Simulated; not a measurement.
Starting geometry of a relaxation of a model of amorphous Si42C24N44 on silicon (001), as a machine-learned potential (CHGNet) left it. It is a model cell: composition and starting density were chosen by hand.

```
CELL_PARAMETERS angstrom
     11.60362     0.00000     0.00000
      0.00000    11.60362     0.00000
      0.00000     0.00000    24.54314
ATOMIC_POSITIONS crystal
  Si 0.18415 0.15676 0.01029
  Si 0.15879 0.48659 0.01988
  Si 0.15693 0.81567 0.00748
  Si 0.54171 0.17571 0.00706
  Si 0.57964 0.51692 0.00295
  Si 0.53996 0.84716 0.00185
  Si 0.81874 0.18236 0.01830
  Si 0.78465 0.49968 0.02242
  Si 0.81009 0.84412 0.02957
  Si 0.17323 0.98626 0.06258
  Si 0.16611 0.31982 0.06947
  Si 0.17833 0.66158 0.06761
  Si 0.51201 0.00632 0.06176
  Si 0.51128 0.34319 0.06030
  Si 0.51974 0.67801 0.05801
  Si 0.83493 0.01671 0.07285
  Si 0.82488 0.33827 0.07652
  Si 0.83210 0.66682 0.07324
  Si 0.00799 0.00211 0.12304
  Si 0.00003 0.33380 0.12496
  Si 0.00708 0.66792 0.12350
  Si 0.34170 0.99951 0.11856
  Si 0.34045 0.33669 0.11911
  Si 0.34831 0.67112 0.11872
  Si 0.66511 0.00874 0.12552
  Si 0.65804 0.33997 0.12717
  Si 0.66494 0.67645 0.12569
  Si 0.00508 0.16798 0.17943
  Si 0.00380 0.50349 0.17913
  Si 0.00324 0.83650 0.17924
  Si 0.33851 0.16959 0.17541
  Si 0.33928 0.50509 0.17533
  Si 0.33933 0.83607 0.17663
  Si 0.66548 0.17318 0.18149
  Si 0.66549 0.50927 0.18101
  Si 0.66631 0.84247 0.18118
  Si 0.17362 0.17076 0.23338
  Si 0.17212 0.50527 0.23338
  Si 0.17103 0.83782 0.23432
  Si 0.49863 0.17489 0.23535
  Si 0.49908 0.51058 0.23518
  Si 0.49938 0.84192 0.23659
  Si 0.83628 0.17359 0.23453
  Si 0.83582 0.50817 0.23454
  Si 0.83452 0.84100 0.23553
  Si 0.17198 0.00594 0.29061
  Si 0.17251 0.33837 0.28871
  Si 0.16755 0.67144 0.29045
  Si 0.49595 0.01050 0.29244
  Si 0.50470 0.34468 0.28954
  Si 0.49796 0.67546 0.29280
  Si 0.83346 0.00959 0.29087
  Si 0.84150 0.34160 0.28921
  Si 0.83226 0.67363 0.29086
  Si 0.00327 0.00828 0.34473
  Si 0.00765 0.33597 0.34531
  Si 0.99832 0.67020 0.34597
  Si 0.33250 0.01176 0.35060
  Si 0.33835 0.34413 0.34426
  Si 0.32945 0.67548 0.34888
  Si 0.66380 0.02003 0.34617
  Si 0.67631 0.35541 0.34369
  Si 0.66639 0.67647 0.34768
  Si 0.01541 0.16854 0.40296
  Si 0.00472 0.50014 0.40199
  Si 0.97845 0.84192 0.39732
  Si 0.35458 0.19166 0.40531
  Si 0.33551 0.50496 0.40304
  Si 0.31258 0.84170 0.40460
  Si 0.67796 0.19464 0.39895
  Si 0.67940 0.51499 0.40756
  Si 0.64884 0.84948 0.39759
  Si 0.19218 0.20267 0.45995
  Si 0.16823 0.46924 0.45730
  Si 0.13373 0.82445 0.45359
  Si 0.53419 0.28083 0.45327
  Si 0.50374 0.48525 0.45677
  Si 0.37200 0.99615 0.50153
  Si 0.84554 0.18938 0.45289
  Si 0.85013 0.48481 0.46250
  Si 0.80913 0.85678 0.45155
  Si 0.79543 0.52884 0.67844
  Si 0.45827 0.54390 0.55315
  Si 0.20443 0.80610 0.84058
  Si 0.45814 0.21741 0.73226
  Si 0.44953 0.50840 0.68629
  Si 0.15351 0.07143 0.86847
  Si 0.44683 0.85810 0.74759
  Si 0.46057 0.10569 0.88426
  Si 0.15317 0.62565 0.78196
  Si 0.33281 0.63447 0.63837
  Si 0.72197 0.36583 0.63891
  Si 0.03706 0.49443 0.62721
  Si 0.94578 0.23398 0.61720
  Si 0.97711 0.62872 0.73533
  Si 0.17262 0.59848 0.52788
  Si 0.19009 0.89220 0.65125
  Si 0.99335 0.66336 0.87897
  Si 0.61456 0.70389 0.64255
  Si 0.03960 0.07200 0.70965
  Si 0.59295 0.09603 0.52884
  Si 0.63548 0.72577 0.82350
  Si 0.68126 0.51769 0.75772
  Si 0.04109 0.10674 0.95198
  Si 0.99890 0.96247 0.79977
  Si 0.36510 0.16802 0.56877
  Si 0.01343 0.31243 0.52969
  Si 0.77761 0.02373 0.50370
  Si 0.73829 0.31016 0.54641
  Si 0.46949 0.82962 0.90961
  Si 0.15344 0.11267 0.57553
  Si 0.28545 0.11899 0.68644
  Si 0.97991 0.68013 0.54075
  Si 0.01506 0.50621 0.95802
  Si 0.57115 0.70615 0.73534
  Si 0.31205 0.20655 0.94102
  Si 0.25084 0.23128 0.80608
  Si 0.74462 0.57629 0.56343
  Si 0.57965 0.56583 0.90700
  Si 0.91231 0.82336 0.70041
  Si 0.85571 0.82888 0.81499
  Si 0.66850 0.95550 0.87160
  Si 0.86279 0.31783 0.93135
  C  0.10586 0.16264 0.81120
  C  0.47101 0.29510 0.55937
  C  0.30515 0.14331 0.86805
  C  0.53970 0.33780 0.86868
  C  0.27973 0.44157 0.96755
  C  0.58119 0.25726 0.52732
  C  0.71821 0.58238 0.82844
  C  0.85255 0.82694 0.92628
  C  0.86014 0.33053 0.49511
  C  0.25179 0.81695 0.94719
  C  0.28231 0.76942 0.67598
  C  0.91323 0.82047 0.97599
  C  0.44656 0.07156 0.69737
  C  0.21089 0.47717 0.80111
  C  0.71912 0.24253 0.92830
  C  0.30763 0.81403 0.90025
  C  0.56577 0.22534 0.86165
  C  0.31043 0.78660 0.73262
  C  0.01729 0.75838 0.97715
  C  0.74030 0.88000 0.93089
  C  0.68026 0.18731 0.87629
  C  0.88956 0.89151 0.57557
  C  0.31840 0.64682 0.55863
  C  0.34384 0.76057 0.54395
  N  0.89822 0.78018 0.87911
  N  0.92701 0.19927 0.96688
  N  0.74574 0.63631 0.62898
  N  0.24726 0.74872 0.77587
  N  0.13037 0.93275 0.83338
  N  0.45772 0.05102 0.55527
  N  0.68845 0.19496 0.97713
  N  0.25206 0.11697 0.51936
  N  0.01777 0.65688 0.94845
  N  0.02587 0.17582 0.56013
  N  0.02748 0.11340 0.78048
  N  0.71049 0.85691 0.82109
  N  0.30372 0.21851 0.74002
  N  0.31584 0.36214 0.94157
  N  0.34501 0.86175 0.53526
  N  0.88782 0.73826 0.75820
  N  0.13989 0.33290 0.49042
  N  0.54189 0.70572 0.88206
  N  0.51760 0.43777 0.87653
  N  0.93084 0.79523 0.57812
  N  0.70358 0.43858 0.57527
  N  0.84506 0.98623 0.57008
  N  0.51712 0.96226 0.87962
  N  0.11515 0.68649 0.84474
  N  0.97109 0.94458 0.72813
  N  0.07133 0.59329 0.57985
  N  0.85884 0.59608 0.51903
  N  0.18092 0.01527 0.69595
  N  0.87674 0.45299 0.96784
  N  0.26226 0.16975 0.61996
  N  0.23866 0.38193 0.81423
  N  0.98816 0.17346 0.67267
  N  0.69111 0.86797 0.98064
  N  0.72243 0.08909 0.86038
  N  0.00142 0.37160 0.59587
  N  0.53418 0.55511 0.73999
  N  0.47155 0.96734 0.69873
  N  0.79574 0.25144 0.60679
  N  0.49845 0.60527 0.62207
  N  0.44503 0.15079 0.95388
  N  0.09737 0.71682 0.49930
  N  0.44326 0.39870 0.57013
  N  0.72173 0.55240 0.87799
  N  0.95010 0.53737 0.68131
```

These are PBE, scalar-relativistic without spin-orbit coupling (plane waves to 420 eV, PAW) values and carry that method's errors. Sampling: the zone centre alone; Fermi-Dirac width 0.05 eV; no spin polarisation. The cell may change along c alone.

Bonds are counted up to Si-Si 2.60 Å, Si-C 2.19 Å, Si-N 2.08 Å, C-C 1.78 Å, C-N 1.62 Å, N-N 1.70 Å. Two cations that share two anions don't count as bonded, nor two that share one unless they lie closer than Si-Si 2.38 Å, Si-C 2.00 Å, C-C 1.63 Å.

Q: What does the relaxation do?

A: The energy falls by 75 meV/atom in 88 steps, and the largest force component goes from 1.98 to 0.021 eV/Å. Self-consistency was reached. The volume changes by -3.1 %, to 3202.4 Å³ (the energy change holds a step of up to some meV/atom where a fresh plane-wave basis is taken at the new cell). Stress components of up to 0.8 GPa stay. Mean coordination at one set of cut-offs (metal atoms count anions alone where O, N, F or Cl are present; crystal and film together): Si 3.78 to 3.87, C 2.92 to 2.92, N 2.80 to 2.77. A later run seeded with moments kept them and lay lower, so this end isn't the lowest state found.

Q: Which 6 atoms move most, and how (Å, apart from the cell's own change and a common shift)?

A: 
| atom | dx | dy | dz |
|---|---|---|---|
| Si72 | -0.26 | -1.37 | 1.45 |
| Si88 | 0.00 | -0.13 | -1.88 |
| C134 | 0.89 | -1.38 | 0.89 |
| Si86 | 0.70 | -1.33 | 0.10 |
| Si115 | -0.62 | -0.86 | -0.01 |
| N179 | -0.54 | 0.67 | 0.47 |
